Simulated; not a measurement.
SiC, point defects

The parent structure is a 24-atom supercell of SiC in the wurtzite structure (space group P6_3mc, No. 186; a = 3.0760 Å, c = 5.0478 Å) at its relaxed geometry.

One neutral defect a cell, atoms relaxed at fixed cell.

Computed with plane-wave PAW DFT at the PBEsol level (unnamed code 420 eV), no SOC, earlier PAW set.

```json
[
 {"case": "perfect supercell", "gap of the supercell": "2.12 eV", "pressure": "0.0 GPa", "largest displacement of a host atom from its site in the perfect cell": "–", "energy gained by relaxation": "–"},
 {"case": "Si interstitial (started 1.72 Å from the nearest host atom)", "gap of the supercell": "zero", "pressure": "13.9 GPa", "largest displacement of a host atom from its site in the perfect cell": "0.65 Å", "energy gained by relaxation": "–"},
 {"case": "Pb on a Si site", "gap of the supercell": "2.20 eV", "pressure": "11.4 GPa", "largest displacement of a host atom from its site in the perfect cell": "0.27 Å", "energy gained by relaxation": "3.60 eV"},
 {"case": "C on a Si site (antisite)", "gap of the supercell": "2.09 eV", "pressure": "-8.7 GPa", "largest displacement of a host atom from its site in the perfect cell": "0.23 Å", "energy gained by relaxation": "1.29 eV"},
 {"case": "Sn on a Si site", "gap of the supercell": "2.23 eV", "pressure": "8.8 GPa", "largest displacement of a host atom from its site in the perfect cell": "0.20 Å", "energy gained by relaxation": "2.11 eV"},
 {"case": "W on a C site", "gap of the supercell": "0.19 eV", "pressure": "10.8 GPa", "largest displacement of a host atom from its site in the perfect cell": "0.50 Å", "energy gained by relaxation": "12.60 eV"}
]
```

Other magnetic orders, which the real material may have, were not ruled out. In so small a cell the defect repeats every few ångströms: this is an ordered compound, not a dilute defect. The mesh was chosen for an insulator and is coarse for the gapless case. Each defect was relaxed from one starting position only, in a cell without symmetry (P1), so a lower distorted geometry isn't ruled out. With Pb and W present, leaving out spin-orbit coupling can change the band edges. Starting moments died away, wholly or in part, for Si interstitial (started 1.72 Å from the nearest host atom), Pb on a Si site, C on a Si site (antisite) and Sn on a Si site and more; another magnetic solution may exist.
